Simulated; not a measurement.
# By hand: energy of configuration A over configuration B

This concerns the energy of configuration A over configuration B. The value is E(A) − E(B).

A: a supercell of 32 sites of Ag (fcc, Fm-3m) with O off the lattice sites (4 Ag at 2.11 Å); spin state with PBE: run without spin.

B: a supercell of 32 sites of Ag (fcc, Fm-3m) with O off the lattice sites (6 Ag at 2.26 Å); spin state with PBE: run without spin.

The program with PAW potentials; structures come from PBE relaxations, nuclei static, no net charge. The program runs with its PAW set soft_1. Other levels take these structures. The lattices are those relaxed with PBE, so at other levels the solids can be strained, which adds to the spread. Larger cells are relaxed from a start prepared with the learned potential CHGNet, on a coarser mesh till forces fall under 0.03 eV/Å, which some starts already meet. A dispersion term (D3(BJ), or D4 for r2SCAN) was computed beside these levels and is taken off wherever the name lacks it. Cell A has symmetry P-43m and got no random move, so less symmetric positions, which may lie lower, weren't tried. Cell B has symmetry Pm-3m and got no random move, so less symmetric positions, which may lie lower, weren't tried.

Total energies of the cells in eV, at zero smearing width. They compare only within one column; the weights balance every element.

```csv
cell,atoms,weight,PBE,PBEsol
A: Ag:O_i,33,+1,-243463.88173,-241270.95787
B: Ag:O_i,33,−1,-243464.13255,-241271.12678
```

PBE: (-243463.88173) − (-243464.13255) = 0.251 eV.

PBEsol: (-241270.95787) − (-241271.12678) = 0.169 eV.

What follows from the PBE value: Fcc has two tetrahedral sites (A) for each octahedral one (B), which doubles the ratio of total populations. Per site and with no entropy terms, the ratio of A to B in equilibrium is exp(−ΔE/k_BT) with ΔE = 0.251 eV: 6.1×10^-5 at 300 K and 0.054 at 1000 K.
